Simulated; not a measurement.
Start from InAs in the zinc blende structure (space group F-43m, No. 216; a = 6.1863 Å). Axes: x, y, z lie along the cube axes.

(Cell as relaxed with PBE.)

Levels (PAW): PBE (420 eV, no SOC); r2SCAN (500 eV, spin-orbit coupling left out).

Each level relaxes its own structure.

| base | PBE | r2SCAN |
|---|---|---|
| volume per atom | 29.59 Å³ | 28.50 Å³ |
| lattice parameter a | 6.186 Å | 6.109 Å |
| band gap | zero | 0.08 eV |

It is then changed as follows: uniaxial stress, 0.5 GPa tension along z, with the cell and atoms free to relax against it.

| quantity | PBE | r2SCAN |
|---|---|---|
| shortest interatomic distance | 2.682 Å | (withheld) |
| band gap | zero | (withheld) |
| energy relative to the base (free energy F) | +0.5 meV/atom | (withheld) |

Problem. Given the PBE results, estimate those of r2SCAN.

Solution. 
- shortest interatomic distance, r2SCAN: 2.648 Å
- band gap, r2SCAN: zero
- energy relative to the base (free energy F), r2SCAN: +0.4 meV/atom

PBE's shortest interatomic distance lies 0.034 Å above r2SCAN's (1.3 %); the two agree on the band gap. Neither level is exact; r2SCAN is the comparison here, not a measurement.

A case with no gap was solved on a k-mesh chosen for an insulator, which is coarse for it. Load acts through the strain it causes; cell and atoms are relaxed under it. Stability under load was not tested beyond the relaxation. The final runs are not spin-polarised. Gaps under 0.05 eV, about the width of the smearing, are given as zero. A zero or small gap of InAs can be the functional's error rather than a property of the material.
